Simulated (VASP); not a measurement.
**SiC: transverse stress against strain**

SiC (zinc blende, F-43m, 10.159 Å³/atom and stress up to 0.16 GPa in the relaxed cell, cube axes along x, y and z) under an equal strain ε along x and y, with z held. LDA in VASP (plane waves, PAW), 600 eV, 12×12×12 Γ-centred mesh, Gaussian smearing 0.05 eV; ions are relaxed, or left where forces stay under 0.02 eV/Å, within the symmetry of each cell. Stress is positive for a compressed cell.

Here s stands for strain and y for stress zz.

```
strain (%)  stress zz (GPa)
----------  ---------------
-3.00                     ?
-1.50                  4.41
-1.00                  2.81
-0.50                  1.29
0.00                  -0.16
0.50                  -1.54
1.00                  -2.86
1.50                  -4.10
```

Question: Using a straight line, estimate the missing y at s = -3.00 from the other rows, showing the fit.

Answer: Means: s 0, y -0.021. About the means, the sum of products is -19.850 and the sum of squares of s is 7.0000; the slope is their ratio. Least squares gives y = -0.021 - 2.8357·s. Residuals (row less fit): 0.177, -0.005, -0.107, -0.139, -0.101, -0.003, 0.175; standard error 0.143 (degrees of freedom: 5). The slope gives the elastic constant 2C12 = 284 ± 5 GPa (± standard error of the fit, which holds the terms cut off). At the withheld row, y = -0.021 - 2.8357 × (-3.0) = 8.486 GPa. The calculation gives 9.70 GPa, 1.214 GPa above the prediction (8.8 % of the range of y in the table). The row lies outside the fitted rows, so this is an extrapolation. From the scatter of the fitted rows alone, a prediction at this place has a standard error of 0.224 GPa, so the miss is 5.4 times that.

A polynomial of degree 2 through the 12 other runs of the series gives 9.64 there, so most of the miss is curvature that the fit leaves out. Rows are the converged runs of the series near zero and its far end, less any whose ions stayed unrelaxed beside relaxed ones; series whose fitted rows scatter by over a few per cent of the range, as at a crossing or softening among them, aren't shown in this form. Most that stay on the fit to the last digits aren't either.
